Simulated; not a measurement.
# Li2Se: transverse stress against strain

Li2Se (antifluorite, Fm-3m, 17.508 Å³/atom at rest, cube axes along x, y and z) under a strain ε along a cube axis (axis z), the other axes held. PBEsol in a plane-wave DFT program (PAW, default set), 420 eV, 10×10×10 Γ-centred mesh, Fermi-Dirac smearing 0.05 eV; ions are relaxed within the symmetry of each cell. Stress is positive for a compressed cell.

Here s stands for strain and y for stress xx.

| strain (%) | stress xx (GPa) |
|---|---|
| -3.00 | ? |
| -1.50 | 0.30 |
| -1.00 | 0.20 |
| -0.50 | 0.10 |
| 0.00 | 0.00 |
| 0.50 | -0.09 |
| 1.00 | -0.17 |
| 1.50 | -0.26 |

Question: Using a straight line, estimate the missing y at s = -3.00 from the other rows, showing the fit.

Answer: Means: s 0, y 0.011. About the means, the sum of products is -1.3050 and the sum of squares of s is 7.0000; the slope is their ratio. Least squares gives y = 0.011 - 0.1864·s. Residuals (row less fit): 0.009, 0.003, -0.004, -0.011, -0.008, 0.005, 0.009; standard error 0.009 (degrees of freedom: 5). The slope gives the elastic constant C12 = 18.6 ± 0.3 GPa. At the withheld row, y = 0.011 - 0.1864 × (-3.0) = 0.570 GPa. The calculation gives 0.63 GPa, 0.060 GPa above the prediction (6.7 % of the range of y in the table). The row lies outside the fitted rows, so this is an extrapolation. From the scatter of the fitted rows alone, a prediction at this place has a standard error of 0.014 GPa, so the miss is 4.3 times that.

One order more, fitted to all 13 runs of the series, follows each within 0.01, so the miss is the next term of a smooth law. Rows are the converged runs of the series near zero and its far end; series whose fitted rows scatter by over a few per cent of the range, as at a crossing or softening among them, aren't shown in this form. Most that stay on the fit to the last digits aren't either.
